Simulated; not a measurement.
Adsorption energy and surface dipole of H on the 1x1 (10-10) surface of wurtzite AlN (cut with top plane Al + N), one in a 1x1 cell, started at the site 'hollow Al', worked from the runs' numbers; total energies count from the potentials' own zero.

Host crystal: wurtzite AlN, with a band gap (PBE, scalar-relativistic without spin-orbit coupling).

All values below come from PBE (plane waves to 420 eV, PAW).

Model: 17-atom slab, 8.9 Å thick at the start under the adsorbate (thin: gaps and levels are the slab's own), 6x4x1 mesh, Fermi-Dirac 0.01 eV, dipole correction, 8 atoms held, the rest relaxed; no symmetry held; spin-polarised, ending with about 0.9 μB a cell; orders that need a larger cell were not tried, no spin-orbit, no U, no dispersion correction. At the end it is bonded to N. In PBE it is, or lies within 0.03 eV of, the lowest of the starts that converged.

```json
[
 {"quantity": "slab with the adsorbate", "value": "-7405.805 eV"},
 {"quantity": "clean slab, same cell and mesh", "value": "-7389.863 eV"},
 {"quantity": "reference, ½ H2(g)", "value": "-15.872 eV"},
 {"quantity": "area of the cell", "value": "15.71 Å²"},
 {"quantity": "change of the step from the bottom to the top vacuum level", "value": "0.568 eV"}
]
```

Q: What is the adsorption energy against this reference?

A: E(slab + adsorbate) − E(slab) − E(reference) = -0.07 eV, so in this state the adsorbate is more stable than in the reference, at a coverage of 6.37 a nm².

Q: What dipole does adsorption add to the slab along the outward normal (Helmholtz relation, ε₀ = 0.005526 e/(V·Å))?

A: p = −ε₀·A·ΔV = -0.049 e·Å = -0.24 D; its negative end points to the vacuum, which raises the vacuum level.
